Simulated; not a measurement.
Adsorption energy and surface dipole of O on the 1x1 (0001) surface of WC-type WN (cut with top plane W), one in a 1x1 cell, started at the site 'hollow W-W-W', worked from the runs' numbers; total energies count from the potentials' own zero.

Host crystal: WC-type WN, a metal or without a clear band gap (PBE).

Method: PBE (plane waves to 420 eV, PAW).

Slab: 8 atoms, 8.6 Å thick at the start under the adsorbate (thin: gaps and levels are the slab's own); k 12x12x1, smearing 0.1 eV, dipole-corrected; 3 atoms held, the rest relaxed; symmetry of the start imposed; no spin, no spin-orbit, no U, no dispersion correction. At the end it is bonded to 3 W. In PBE this state lies 0.08 eV over the lowest of the starts that converged ('over N at depth 1.4 Å').

```json
[
 {"quantity": "slab with the adsorbate", "value": "-43258.062 eV"},
 {"quantity": "clean slab, same cell and mesh", "value": "-42689.131 eV"},
 {"quantity": "reference, ½ O2(g)", "value": "-564.968 eV"},
 {"quantity": "area of the cell", "value": "7.12 Å²"},
 {"quantity": "change of the step from the bottom to the top vacuum level", "value": "1.196 eV"}
]
```

Problem. What is the adsorption energy against this reference?

Solution. E(slab + adsorbate) − E(slab) − E(reference) = -3.96 eV, so in this state the adsorbate is more stable than in the reference, at a coverage of 14.04 a nm².

Problem. What dipole does adsorption add to the slab along the outward normal (Helmholtz relation, ε₀ = 0.005526 e/(V·Å))?

Solution. p = −ε₀·A·ΔV = -0.047 e·Å = -0.23 D; its negative end points to the vacuum, which raises the vacuum level.
